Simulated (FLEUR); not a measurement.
Worked example: self-consistent single point of a sheet of TiS2 (3 atoms in the cell) in FLEUR.

Method of the run: PBEsol, all-electron FLAPW (FLEUR, film geometry), scalar-relativistic valence.

```yaml
crystal:
  lattice:
    - [3.42375, 0.00000, 0.00000]
    - [-1.71187, 2.96505, 0.00000]
    - [0.00000, 0.00000, 16.78371]
  atoms:
    - { symbol: Ti, position: [0.99754, 0.99573, 0.50225] }
    - { symbol: S, position: [0.33380, 0.66061, 0.58227] }
    - { symbol: S, position: [0.66866, 0.34366, 0.41548] }
```

Reference input (self-consistent single point, DFT, PBE, all-electron FLAPW (FLEUR, film geometry), scalar-relativistic valence): Kmax = 4.1 1/bohr; GmaxXC = 16.4 1/bohr; xcFunctional = pbe; jspins = 1; l_soc = F; mode = gauss; fermiSmearingEnergy = 0.00499791 Htr; mesh (inpgen div1-3) = 8 8 1; inpgen gamma flag = true; Gmax = 16.4 1/bohr; numbands = 0; maxIterBroyd = 40. This run's input differs from it in these lines:

```diff
@@ -15,2 +15,3 @@
 &comp jspins=1 /
+&exco xctyp='PBEs' /
 &kpt div1=8 div2=8 div3=1 gamma=t /
@@ -27,3 +28,3 @@
       <coreElectrons ctail="T" frcor="F" kcrel="0" coretail_lmax="0"/>
-      <xcFunctional name="pbe" relativisticCorrections="F"/>
+      <xcFunctional name="PBEs" relativisticCorrections="F"/>
       <magnetism jspins="1"/>
```

Output, abridged:

```
 Iteration:     1   Distance:      13.10346695 me/bohr^3
 Iteration:     2   Distance:      11.69301552 me/bohr^3
 Iteration:     3   Distance:       6.41314169 me/bohr^3
 Iteration:     4   Distance:       8.71904079 me/bohr^3
 Iteration:     5   Distance:       2.49701799 me/bohr^3
   [... 23 lines left out ...]
 Iteration:    29   Distance:       0.00005551 me/bohr^3
 Iteration:    30   Distance:       0.00003061 me/bohr^3
 Iteration:    31   Distance:       0.00002897 me/bohr^3
 Iteration:    32   Distance:       0.00000960 me/bohr^3
 Reset of history
 Run finished successfully
 Stop message:
   Structural relaxation: new displacements generated

[file out, last iteration]
             iter=     33
[...]
          vacuum :                            -0.0594855121
 9990nmzxy=  100
 9992nmzdiff=  153
 9992nmzdiff=  153
          vacuum :                            -0.2694605725
          total density-effective poten   -2.6285566560E+03
          vacuum :                            -0.1696037960
          total charge density-energy d   -9.1180298543E+01
 Updated energy parameters for spin:           1
[...]
 fermi energy and band-weighting factors:
   -0.072762    0.012934    0.014902

[...]
FERMIE:
          first approx. to ef    (T=0)  :  -0.209536 htr   (energy of the highest occ. eigenvalue)
          number of occ. states  (T=0)  :        408
   [... lines left out ...]
          total moment                 =     0.00000
 Direct bandgap for spin            1 :    1.9866938155883862E-003  Htr
 ---->    free energy=                     -1650.1471268156 htr
   [... lines left out ...]
 TOTAL FORCE FOR ATOM TYPE=  1  X= -0.002   Y= -0.024   Z=  0.107
                       FX_TOT= 0.000489 FY_TOT=-0.000245 FZ_TOT=-0.014652
 TOTAL FORCE FOR ATOM TYPE=  2  X=  3.258   Y= -1.902   Z=  2.645
                       FX_TOT=-0.001690 FY_TOT= 0.002931 FZ_TOT= 0.005249
 TOTAL FORCE FOR ATOM TYPE=  3  X= -3.255   Y=  1.926   Z= -2.645
                       FX_TOT= 0.001198 FY_TOT=-0.002692 FZ_TOT= 0.009551
```

The run converged in 32 iterations. FLEUR gives forces in its relaxation mode, with a further iteration, so its stop message speaks of a relaxation. Against the reference run the largest force goes from 0.782 to 0.754 eV/Å.

The starting cell was generated: these elements placed on a structure prototype, without a prior relaxation; it need not be a known phase or ordering of this composition. Its atoms were displaced at random. Spin polarisation is off, so a magnetic state, if there is one, cannot be reached. Values depend on the basis (sphere radii, cutoffs, local orbitals), which need not be converged. The log's line on a gap gives a spacing of levels on this mesh, which the program prints for metals too.

Cost on one core of a shared machine: roughly 4 min.
